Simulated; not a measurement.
System: interstitial Ag in corundum (charge state +1). Computed with PBE, PAW (plane waves to 420 eV).

120-site cell at the relaxed PBE lattice, the Γ point alone, smearing 0.01 eV, spin-restricted, no finite-size correction. Energies are static. The charge state is imposed; whether it is stable for some Fermi level was not computed. Sites that were not tried may lie lower. The start lies 0.55 eV above the lowest site run (PBE). In it, Ag isn't in an open void: it sits close to an Al site and has pushed that site's Al (atom 49) into the neighbouring void, so Al atoms move along with Ag in the hops.

Barriers: single points on a 2×2×2 k-point mesh shifted by half a step along c at the bands' geometries.

Relaxed starting cell (atoms counted from 1):

```
CELL_PARAMETERS angstrom
      9.61750     0.00000     0.00000
     -4.80875     8.32900     0.00000
      0.00000     0.00000    13.12510
ATOMIC_POSITIONS crystal
  Al 0.99967 0.99968 0.32549
  Al 0.99834 0.49621 0.34977
  Al 0.49733 0.00020 0.34926
  Al 0.50327 0.50166 0.34899
  Al 0.33602 0.16838 0.18308
  Al 0.33303 0.66654 0.18380
  Al 0.83079 0.16688 0.18332
  Al 0.83275 0.66356 0.18365
  Al 0.17323 0.33700 0.31052
  Al 0.16392 0.82661 0.31168
  Al 0.66638 0.33261 0.31332
  Al 0.66206 0.83520 0.31060
  Al 0.34230 0.17629 0.47885
  Al 0.33259 0.66635 0.48035
  Al 0.82294 0.16285 0.47989
  Al 0.83429 0.65695 0.48011
  O  0.34316 0.99987 0.25134
  O  0.35032 0.50325 0.24871
  O  0.84304 0.99654 0.24415
  O  0.84694 0.49847 0.25010
  O  0.15372 0.15598 0.24420
  O  0.15286 0.64949 0.24965
  O  0.65123 0.15236 0.24964
  O  0.65648 0.65604 0.25116
  O  0.32243 0.33742 0.41051
  O  0.31733 0.83379 0.41599
  O  0.81918 0.33188 0.41642
  O  0.83577 0.84051 0.41555
  O  0.16531 0.48312 0.41568
  O  0.15630 0.99022 0.41648
  O  0.66644 0.48518 0.41591
  O  0.66151 0.98320 0.41117
  O  0.00622 0.16312 0.41586
  O  0.01525 0.67750 0.41268
  O  0.51396 0.17990 0.41600
  O  0.51552 0.68120 0.41529
  O  0.99968 0.34292 0.25132
  O  0.00286 0.84590 0.24424
  O  0.50135 0.34793 0.24921
  O  0.49611 0.84633 0.24888
  Al 0.33832 0.16357 0.69118
  Al 0.33331 0.66602 0.68674
  Al 0.83172 0.17502 0.69229
  Al 0.83321 0.67214 0.68880
  Al 0.17027 0.34457 0.51693
  Al 0.17254 0.82882 0.51905
  Al 0.66721 0.33298 0.52036
  Al 0.65355 0.82384 0.51745
  Al 0.99715 0.99454 0.50735
  Al 0.99964 0.50164 0.64972
  Al 0.50001 0.99846 0.64927
  Al 0.50019 0.49906 0.64898
  Al 0.16743 0.34081 0.82038
  Al 0.17225 0.83171 0.81824
  Al 0.66673 0.33609 0.81558
  Al 0.66282 0.82935 0.81786
  O  0.18649 0.17489 0.56274
  O  0.17976 0.66294 0.58216
  O  0.67971 0.16592 0.58376
  O  0.68161 0.66770 0.58251
  O  0.48735 0.31962 0.58339
  O  0.48236 0.81880 0.58167
  O  0.98578 0.31651 0.58420
  O  0.98788 0.81525 0.57097
  O  0.18486 0.01037 0.77141
  O  0.15321 0.50358 0.75084
  O  0.65423 0.99693 0.74825
  O  0.64921 0.49782 0.74938
  O  0.97632 0.17906 0.78235
  O  0.00311 0.65902 0.74859
  O  0.50747 0.15404 0.75001
  O  0.49773 0.65073 0.75003
  O  0.34065 0.34357 0.74800
  O  0.35029 0.84653 0.75015
  O  0.84573 0.35638 0.74964
  O  0.83523 0.82565 0.76889
  O  0.33176 0.01359 0.58336
  O  0.33624 0.51604 0.58180
  O  0.82350 0.00620 0.56537
  O  0.83369 0.51303 0.58266
  Al 0.16789 0.33584 0.02089
  Al 0.16754 0.83176 0.02008
  Al 0.66680 0.33296 0.01944
  Al 0.66465 0.83292 0.01993
  Al 0.99765 0.99593 0.86389
  Al 0.99907 0.50231 0.85408
  Al 0.50263 0.00113 0.85362
  Al 0.49974 0.49944 0.85284
  Al 0.33388 0.16522 0.97972
  Al 0.33396 0.66713 0.98136
  Al 0.83588 0.16987 0.97997
  Al 0.83067 0.66526 0.98099
  Al 0.99977 0.99942 0.13442
  Al 0.00034 0.49925 0.14662
  Al 0.49923 0.99969 0.14618
  Al 0.50035 0.50059 0.14609
  O  0.01768 0.34846 0.92751
  O  0.01586 0.83193 0.92294
  O  0.51248 0.33153 0.91597
  O  0.51308 0.83280 0.91695
  O  0.32096 0.48762 0.91727
  O  0.32769 0.98437 0.92357
  O  0.81801 0.48769 0.91696
  O  0.81635 0.98237 0.92389
  O  0.48718 0.16767 0.08435
  O  0.48654 0.66772 0.08443
  O  0.98568 0.16801 0.08283
  O  0.98622 0.66445 0.08412
  O  0.33493 0.32103 0.08352
  O  0.33241 0.81841 0.08487
  O  0.83166 0.31938 0.08540
  O  0.83142 0.81666 0.08283
  O  0.18246 0.01421 0.08231
  O  0.18273 0.51473 0.08578
  O  0.67856 0.01386 0.08393
  O  0.68017 0.51241 0.08448
  O  0.16564 0.18227 0.92179
  O  0.16792 0.68069 0.91729
  O  0.66992 0.18236 0.91640
  O  0.65894 0.67413 0.92208
  Ag 0.01455 0.03768 0.68027
```
Cell charge +1.

End state 1 differs by these moves (Å; atoms that move under 0.15 Å are left out):

| atom | element | Δx | Δy | Δz |
|---|---|---|---|---|
| 1 | Al | 0.00 | -0.03 | 0.36 |
| 7 | Al | 0.03 | 0.00 | 0.20 |
| 15 | Al | 0.09 | 0.06 | -0.14 |
| 28 | O | -0.08 | -0.19 | -0.13 |
| 33 | O | 0.01 | 0.17 | -0.09 |
| 43 | Al | 0.06 | -0.03 | 1.75 |
| 49 | Al | 0.06 | -0.03 | 1.75 |
| 57 | O | -0.04 | -0.05 | 0.29 |
| 59 | O | -0.25 | -0.08 | -0.29 |
| 63 | O | 0.01 | 0.20 | -0.26 |
| 64 | O | 0.03 | -0.05 | 0.16 |
| 65 | O | -0.25 | -0.08 | -0.29 |
| 67 | O | -0.04 | -0.05 | 0.29 |
| 69 | O | 0.42 | -0.16 | -0.19 |
| 75 | O | 0.03 | -0.05 | 0.16 |
| 76 | O | 0.01 | 0.20 | -0.26 |
| 79 | O | 0.42 | -0.16 | -0.19 |
| 85 | Al | 0.09 | 0.06 | -0.14 |
| 91 | Al | 0.00 | -0.03 | 0.36 |
| 93 | Al | 0.03 | 0.00 | 0.20 |
| 97 | O | -0.08 | -0.19 | -0.13 |
| 104 | O | 0.01 | 0.17 | -0.09 |
| 121 | Ag | -2.32 | 0.76 | -0.36 |

Q: What is the computed forward and backward barriers to end state 1 (PBE, PAW)?

A: forward 1.13 eV, backward 1.13 eV; at the saddle point atom 121 has neighbours 2 O at 1.91, O at 2.47, O at 2.48 Å. The saddle point's order was not checked, and it lies on a symmetry element of the cell, where a band can be held.

End state 2 differs by these moves (Å; atoms that move under 0.15 Å are left out):

| atom | element | Δx | Δy | Δz |
|---|---|---|---|---|
| 1 | Al | 0.00 | 0.00 | 0.52 |
| 19 | O | 0.00 | 0.05 | 0.15 |
| 21 | O | 0.04 | -0.02 | 0.15 |
| 28 | O | -0.13 | -0.07 | 0.02 |
| 33 | O | -0.02 | 0.16 | 0.01 |
| 38 | O | -0.04 | -0.02 | 0.15 |
| 43 | Al | 0.02 | -0.01 | -0.17 |
| 49 | Al | 0.03 | 0.03 | 1.68 |
| 53 | Al | 0.00 | 0.02 | -0.17 |
| 57 | O | 0.01 | -0.07 | 0.17 |
| 63 | O | -0.10 | 0.12 | -0.16 |
| 65 | O | -0.10 | -0.17 | -0.54 |
| 69 | O | 0.34 | 0.20 | -0.86 |
| 76 | O | -0.19 | 0.00 | -0.54 |
| 79 | O | 0.05 | 0.09 | 0.16 |
| 85 | Al | 0.04 | 0.01 | 1.68 |
| 93 | Al | 0.00 | 0.00 | 0.52 |
| 97 | O | 0.05 | -0.15 | -0.16 |
| 104 | O | -0.06 | 0.05 | 0.17 |
| 107 | O | 0.13 | -0.09 | 0.01 |
| 113 | O | -0.13 | -0.08 | 0.02 |
| 117 | O | 0.10 | 0.00 | 0.16 |
| 121 | Ag | -0.21 | -0.12 | 1.82 |

Q: What forward and backward barriers to end state 2 does PBE, PAW give?

A: forward 1.14 eV, backward 1.14 eV; at the saddle point atom 121 has neighbours 2 O at 2.01, O at 2.02 Å. The saddle point's order was not checked, and it lies on a symmetry element of the cell, where a band can be held.
